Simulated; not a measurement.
## Fermi-surface data of Pt (Pm-3m)

Here is the system:

```
CELL_PARAMETERS angstrom
      2.58646     0.00000     0.00000
      0.00000     2.58646     0.00000
      0.00000     0.00000     2.58646
ATOMIC_POSITIONS crystal
  Pt 0.00000 0.00000 0.00000
```

Level of theory: PBEsol with spin-orbit coupling, rigid bands (plane waves, PAW). Condition of this run: spin-orbit coupling switched on. Geometry: cell and atoms relaxed with PBEsol.

The density of states at the Fermi level is 1.15 states/(eV·cell), both spins. The bare Sommerfeld coefficient is 2.7 mJ/(mol of atoms·K²) and the drude plasma energy is 10.8 eV. The root-mean-square Fermi velocity is 8.2e5 m/s and the resistivity times τ is 4.2 ×10⁻²² Ω·m·s. The resistivity times mean free path is 4.0 ×10⁻¹⁶ Ω·m².

A metal at this level (no band gap); rigid bands, thermally averaged at 300 K, both spins. τ is one relaxation time for all states; the product of resistivity and mean free path takes one path for all states instead.

Pt (Pm-3m) is not the form stable at room temperature and pressure; it is a metastable, high-pressure, high- or low-temperature or hypothetical form.
